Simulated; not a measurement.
HfS2 on HfS2 on HfS2 on HfS2 (HfS2 octahedral (1T); facing atoms over hollows or bridges), space group P-3m1.

The geometry comes from a PBE+D3(BJ) relaxation.

```yaml
crystal:
  lattice:
    - [3.61773, 0.00000, 0.00000]
    - [-1.80887, 3.13305, 0.00000]
    - [0.00000, 0.00000, 38.90000]
  atoms:
    - { symbol: S, position: [0.66667, 0.33333, 0.23430] }
    - { symbol: Hf, position: [0.00000, 0.00000, 0.27171] }
    - { symbol: S, position: [0.33333, 0.66667, 0.30901] }
    - { symbol: S, position: [0.00000, 0.00000, 0.38654] }
    - { symbol: Hf, position: [0.33333, 0.66667, 0.42383] }
    - { symbol: S, position: [0.66667, 0.33333, 0.46112] }
    - { symbol: S, position: [0.33333, 0.66667, 0.53888] }
    - { symbol: Hf, position: [0.66667, 0.33333, 0.57617] }
    - { symbol: S, position: [0.00000, 0.00000, 0.61346] }
    - { symbol: S, position: [0.66667, 0.33333, 0.69099] }
    - { symbol: Hf, position: [0.00000, 0.00000, 0.72829] }
    - { symbol: S, position: [0.33333, 0.66667, 0.76570] }
```

All values below come from PBE+D3(BJ) with spin-orbit coupling (plane waves to 420 eV, PAW). PBE gaps are too small against experiment. Its k-point mesh 9×9×1, Fermi–Dirac width 0.01 eV. A dipole correction is on.

Question: List the levels next to the gap at Γ (each layer is a 1×1 cell, so no bands are folded), from the top of the valence band (the table ends after a fixed count of bands, which can cut a degenerate set).

Answer: 
```csv
band,E − E_v (eV)
v8,-0.090
v7,-0.090
v6,-0.076
v5,-0.076
v4,-0.028
v3,-0.028
v2,0.000
v1,0.000
c1,1.913
c2,1.913
c3,1.925
c4,1.925
c5,1.935
c6,1.935
c7,1.937
c8,1.937
```
